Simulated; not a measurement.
Defect migration in CaS (Fm-3m): Ca vacancy, charge state -2. Calculation: PBE, PAW (plane waves to 420 eV).

64-site cell at the relaxed PBE lattice, the Γ point alone, smearing 0.01 eV, spin-restricted, no finite-size correction. No zero-point or tunnelling terms. The charge state is imposed; whether it is stable for some Fermi level was not computed. Forms of the defect that were not tried may lie lower.

Barriers: single points on a 2×2×2 k-point mesh shifted by half a step at the bands' geometries (they differ from the bands' own by up to 0.12 eV, and are uncertain by about as much).

The step: one Ca atom jumps into the vacancy from a nearby Ca site; the atom moves 3.85 Å along (0.00, -0.48, -0.48) of the unit cell; the moving atom starts with neighbours 2 S at 2.80, 2 S at 2.86, 2 S at 2.92 Å and ends with 2 S at 2.80, 2 S at 2.86, 2 S at 2.92 Å.

**Question.** What migration barrier of this step does PBE, PAW give?

**Answer.** 1.83 eV, the same both ways. At the saddle the moving atom has neighbours 2 S at 2.53, 2 S at 2.95 Å. The check of the saddle point's order was inconclusive, and it lies on a symmetry element of the cell, where a band can be held.
